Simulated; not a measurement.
**A computed series for CsPbBr3: pressure series**

Base system: CsPbBr3 in the cubic perovskite structure (space group Pm-3m, No. 221; a = 5.872 Å).

Cell and atoms are relaxed at each pressure.

Computed with PBEsol (PAW; 420 eV plane waves; spin-orbit coupling left out), earlier PAW set.

```json
[
 {"pressure (GPa)": "-2", "volume per atom (Å³/atom)": "45.874"},
 {"pressure (GPa)": "-1", "volume per atom (Å³/atom)": "?"},
 {"pressure (GPa)": "0", "volume per atom (Å³/atom)": "40.495"},
 {"pressure (GPa)": "3", "volume per atom (Å³/atom)": "36.367"},
 {"pressure (GPa)": "7", "volume per atom (Å³/atom)": "33.104"},
 {"pressure (GPa)": "15", "volume per atom (Å³/atom)": "29.267"},
 {"pressure (GPa)": "30", "volume per atom (Å³/atom)": "25.376"},
 {"pressure (GPa)": "50", "volume per atom (Å³/atom)": "22.413"},
 {"pressure (GPa)": "75", "volume per atom (Å³/atom)": "20.179"}
]
```

**Question.** Fit the third-order Birch–Murnaghan form P(V) = (3B₀/2)[(V₀/V)^(7/3) − (V₀/V)^(5/3)]·[1 + (3/4)(B₀′ − 4)((V₀/V)^(2/3) − 1)] (squares taken in P) to the rows shown and predict the withheld row.

**Answer.** Least squares on the printed values gives V₀ = 40.520 Å³/atom, B₀ = 22.4 GPa, B₀′ = 4.4; this predicts 42.591 Å³/atom, and the run gives 42.683 Å³/atom, 0.092 higher.

A case with no gap was solved on a k-mesh chosen for an insulator, which is coarse for it. Load acts through the strain it causes; cell and atoms are relaxed under it. No phonon test of stability was made. Competing high-pressure phases were not computed. All final runs are without spin polarisation. Many cubic perovskites are stable only at high temperature; tilts and polar distortions were not tested. This is not the structure that CsPbBr3 has at room temperature and ambient pressure.
